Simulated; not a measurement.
Step 2 of the relaxation of Cl interstitial in rock-salt NaCl, charge +1: positions (Å) and forces (eV/Å). These are PBE, PAW (plane waves to 420 eV) values and carry that method's errors. 2×2×2 shifted k-points, no spin polarisation. The relaxation began from the geometry relaxed at the charge before, with small random moves. Other starts of this defect can end lower.

```
65
Lattice="11.3949 0.0000 0.0000 0.0000 11.3949 0.0000 0.0000 0.0000 11.3949" Properties=species:S:1:pos:R:3:forces:R:3 pbc="T T T"
Na    -0.0178     0.0068    -0.0143    0.0152    0.0180    0.0118
Na    -0.0323     2.8941     2.7876   -0.0121   -0.0184   -0.0102
Na     2.8056     0.0402     2.7995   -0.0035   -0.0127   -0.0032
Na     2.7881     2.8905    -0.0426   -0.0075   -0.0161    0.0051
Cl    -0.0181     0.0488     2.8485   -0.0110   -0.0114    0.0017
Cl    -0.0210     2.8703    -0.0228   -0.0083    0.0039   -0.0097
Cl     2.8463     0.0454    -0.0221    0.0024   -0.0058   -0.0113
Cl     2.7846     2.9100     2.7918    0.0312   -0.0048    0.0101
Na    -0.0186    -0.0154     5.6968    0.0257   -0.0098   -0.0192
Na    -0.0209     2.8542     8.5598    0.0306    0.0118    0.0067
Na     2.8460    -0.0029     8.5443   -0.0224   -0.0039    0.0072
Na     2.5692     2.7764     5.7353   -0.0859   -0.0051    0.0169
Cl     0.0158     0.0200     8.5281   -0.0273   -0.0008   -0.0023
Cl    -0.0216     2.8709     5.6757   -0.0175    0.0009   -0.0013
Cl     2.8373     0.0279     5.6733    0.0305    0.0230    0.0008
Cl     2.8356     2.8731     8.5011    0.0311   -0.0047   -0.0225
Na    -0.0206     5.7379    -0.0314   -0.0186   -0.0202   -0.0081
Na    -0.0200     8.5719     2.8067   -0.0156    0.0169    0.0202
Na     2.7892     5.7655     2.7814   -0.0252    0.0112   -0.0250
Na     2.8105     8.5709    -0.0270    0.0194    0.0195   -0.0167
Cl    -0.0558     5.7209     2.8211    0.0332    0.0083    0.0004
Cl    -0.0237     8.5694    -0.0248    0.0072    0.0012    0.0004
Cl     2.8237     5.7234    -0.0593    0.0041   -0.0013    0.0337
Cl     2.8277     8.6084     2.8210   -0.0013   -0.0369   -0.0013
Na    -0.0203     5.7546     5.6519   -0.0314    0.0086    0.0150
Na    -0.0129     8.5644     8.5347    0.0132   -0.0146   -0.0118
Na     2.8046     5.7384     8.5165   -0.0014    0.0101    0.0007
Na     2.7937     8.5676     5.6514   -0.0087    0.0332    0.0165
Cl    -0.0204     5.7003     8.4976    0.0039   -0.0023    0.0048
Cl    -0.0195     8.5652     5.6738   -0.0008    0.0074   -0.0037
Cl     2.7941     5.7553     5.6271    0.0278   -0.0263    0.0097
Cl     2.8505     8.5648     8.4993   -0.0025    0.0022    0.0028
Na     5.6933    -0.0125    -0.0217   -0.0157   -0.0081    0.0303
Na     5.7633     2.7970     2.5855   -0.0230   -0.0038   -0.0868
Na     8.5485    -0.0017     2.8434    0.0062   -0.0006   -0.0212
Na     8.5589     2.8535    -0.0229    0.0101    0.0145    0.0282
Cl     5.6782     0.0372     2.8380   -0.0021    0.0240    0.0326
Cl     5.6707     2.8705    -0.0194    0.0064    0.0031    0.0021
Cl     8.5247     0.0217     0.0176    0.0054   -0.0017   -0.0348
Cl     8.5090     2.8734     2.8365   -0.0109    0.0018    0.0273
Na     5.6001    -0.2241     5.6004   -0.0132   -0.0973   -0.0125
Na     5.5972     2.9489     8.7749   -0.0158    0.0151    0.1092
Na     8.5810    -0.0335     8.5808   -0.0013    0.0017    0.0007
Na     8.7759     2.9499     5.5943    0.1120    0.0172   -0.0154
Cl     5.7114    -0.0087     8.5551    0.0112    0.0105   -0.0115
Cl     6.3516     2.2117     6.3468   -0.7189    0.6947   -0.7123
Cl     8.5575    -0.0073     5.7099   -0.0160    0.0169    0.0137
Cl     8.5608     2.8368     8.5532   -0.0190   -0.0128   -0.0073
Na     5.6589     5.7560    -0.0051    0.0147    0.0115   -0.0545
Na     5.6597     8.5738     2.7914    0.0135    0.0246   -0.0114
Na     8.5182     5.7488     2.8020    0.0091   -0.0012   -0.0044
Na     8.5420     8.5618    -0.0158   -0.0193   -0.0092    0.0093
Cl     5.6405     5.7532     2.7922    0.0096   -0.0042    0.0250
Cl     5.6771     8.5723    -0.0238    0.0007   -0.0061    0.0057
Cl     8.5103     5.7001    -0.0232   -0.0080   -0.0035    0.0010
Cl     8.5085     8.5692     2.8469   -0.0037    0.0036    0.0019
Na     5.7714     5.9648     5.7686    0.0131    0.1577    0.0129
Na     5.6969     8.5666     8.5588   -0.0153   -0.0242    0.0141
Na     8.5504     5.7049     8.5454    0.0034    0.0201    0.0080
Na     8.5611     8.5740     5.6933    0.0123   -0.0354   -0.0145
Cl     5.6764     5.7116     8.5229    0.0041   -0.0311   -0.0277
Cl     5.6757     8.5697     5.6749    0.0061   -0.0127   -0.0004
Cl     8.5178     5.7121     5.6723   -0.0203   -0.0283    0.0043
Cl     8.5322     8.5323     8.5257   -0.0068    0.0302   -0.0016
Cl     4.9967     3.5646     5.0257    0.6966   -0.7480    0.6723
```

The cell's energy here lies 0.56 eV above the relaxed end, reached after 27 steps.
